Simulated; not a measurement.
The complex Ru vacancy + F interstitial in hcp Ru (the Ru site; off centre in the vacancy) and its isolated parts, neutral cells.

Calculation: PBE, PAW (plane waves to 420 eV). Cell and caveats: 48-site cell; 4×4×4 shifted k-points; energies good to tenths of an eV; the relaxation kept the symmetry of the starting site; flagged in all three runs: a host that isn't quite at rest in this cell.

```json
[
 {"defect": "Ru vacancy", "charge": "0", "E_f, elements as references (eV)": "2.78"},
 {"defect": "F interstitial [started at void with 4Ru nearest]", "charge": "0", "E_f, elements as references (eV)": "3.52"}
]
```

Question: Is the neutral complex bound against these isolated parts, and by how much?

Answer: The complex has E_f = 2.03 eV: 2.78 + 3.52 − (2.03) = 4.27 eV, bound.
